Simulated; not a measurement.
Be₂C (Fm-3m), PBEsol, rigid bands: band gap 1.08 eV, N_c = 1.48e19 cm⁻³ and N_v = 4.84e19 cm⁻³ at 300 K, conductivity masses of 0.301 mₑ (electrons) and 0.430 mₑ (holes). Take k_BT = 0.02585 eV.

Q: What built-in voltage has an abrupt junction with N_A = 1e17 and N_D = 1e18 cm⁻³, all dopants ionised?

A: V_bi = E_g/e − (k_BT/e) ln(N_c N_v/(N_A N_D)) = 1.08 − 0.02585 × 8.88 = 0.85 V. It follows the computed gap one for one.

Q: Find the intrinsic carrier density and the intrinsic Fermi level.

A: n_i = √(N_c N_v) exp(−E_g/2k_BT) = 2.68e19 × exp(−20.89) = 2.3e10 cm⁻³. The level lies (k_BT/2) ln(N_v/N_c) = 15 meV from mid-gap (positive towards the conduction band). Each 0.1 eV added to the gap lowers n_i by a factor of 6.9.

Q: A film of it is 8 nm thick. Estimate the confinement energies in an infinite well.

A: ħ²π²/(2m t²) = 0.376 eV·nm²/(m/mₑ × t²) gives 19.5 meV for electrons and 13.7 meV for holes, so the gap would widen to about 1.11 eV. Finite barriers and nonparabolic bands lower this, and with several valleys or bands the heaviest mass along the normal sets the lowest level, not this average.

Rigid, parabolic bands with the computed gap; masses take one relaxation time for all states. Spin-orbit coupling is left out.

Formula and space group known from diffraction (Crystallography Open Database), not checked to be the room-temperature form: Be2C (Fm-3m).
